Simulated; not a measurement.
**CdGa2Se4, pressure series**

Consider CdGa2Se4 (space group I-4, No. 82; a = 5.868 Å, c = 10.979 Å).

Cell and atoms are relaxed at each pressure.

The values are results of PBE (PAW, no spin-orbit coupling), not measurements.

Notes on the quantities. enthalpy: H = E + PV relative to the base's energy.

| change | volume per atom | electron mass | enthalpy |
|---|---|---|---|
| base | 27.00 Å³ | 0.17 mₑ along c, 0.13 mₑ across (at Γ) | – |
| pressure 0.9 GPa | 26.29 Å³ | 0.18 mₑ along c, 0.12 mₑ across (at Γ) | +0.15 eV/atom |
| pressure 2.1 GPa | 25.47 Å³ | 0.19 mₑ along c, 0.12 mₑ across (at Γ) | +0.34 eV/atom |
| pressure 4.5 GPa | 24.18 Å³ | 0.21 mₑ along c, 0.12 mₑ across (at Γ) | +0.71 eV/atom |
| pressure 9 GPa | 22.48 Å³ | 0.26 mₑ along c, 0.11 mₑ across (at Γ) | +1.37 eV/atom |
| pressure 15 GPa | 20.94 Å³ | – | +2.18 eV/atom |

The levels and masses belong to the bands next to the band gap. Load acts through the strain it causes; cell and atoms are relaxed under it. Effective masses come from finite differences of ±0.01 Å⁻¹. Whether these cells are dynamically stable was not tested. No other phases were tried under pressure.
